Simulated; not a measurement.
**KTaO3: Li on a K site, symmetric start**

The reference is a 20-atom supercell of KTaO$_{3}$ in the cubic perovskite structure (space group Pm-3m, No. 221; a = 3.984 Å) at its relaxed geometry.

The change: one K atom is replaced by Li, atoms relaxed at fixed cell.

The values are results of PBEsol (PAW; 420 eV plane waves; no spin-orbit coupling), earlier PAW set, not measurements. Settings: 4×4×4 k-points, 0.01 eV Fermi–Dirac smearing.

The pressure goes from zero to -2.1 GPa and the gap of the supercell rises by 0.02 eV (2.15 eV → 2.17 eV). The total moment of the cell is 0.0 μB and the mean distance from the defect site to its nearest host atoms shrinks by 0.013 Å (2.82 Å → 2.80 Å).

Final structure:

```xyz
20
Lattice="3.9842 -3.9842 -3.9842 -3.9842 3.9842 -3.9842 3.9842 3.9842 3.9842" Properties=species:S:1:pos:R:3 pbc="T T T"
Li     0.0000     0.0000    -3.9842
K      0.0000     0.0000     0.0000
K      0.0000     3.9842     0.0000
K      3.9842     0.0000     0.0000
Ta     1.9921     1.9921    -1.9921
Ta     1.9921     1.9921     1.9921
Ta    -1.9921     1.9921    -1.9921
Ta     1.9921    -1.9921    -1.9921
O      0.0000     1.9829    -2.0013
O      3.9842    -2.0013    -1.9829
O      3.9842     2.0013    -1.9829
O      3.9842     2.0013     1.9829
O      1.9829     1.9829    -3.9842
O      2.0013     2.0013     0.0000
O     -1.9829     1.9829    -3.9842
O      1.9829    -1.9829    -3.9842
O      1.9829     0.0000    -2.0013
O     -2.0013     3.9842    -1.9829
O      2.0013     3.9842     1.9829
O      2.0013     3.9842    -1.9829
```

Cost of the whole job for the changed cell (relaxation, final SCF and bands): around 100 core-seconds (rough).

The magnetic state is the one reached from the starting moments; the real material's order can differ, and small cells can't hold many antiferromagnetic ones. The cell is small, so the values are those of an ordered compound at a high defect concentration; dilute-limit values will differ. The defect started on the symmetric site and kept its symmetry, so it may sit on a saddle. With Ta present, leaving out spin-orbit coupling can change the band edges. Starting moments died away, wholly or in part, for Li on a K site; another magnetic solution may exist. The defect cell is spin-polarised and ends with 0.0 μB.
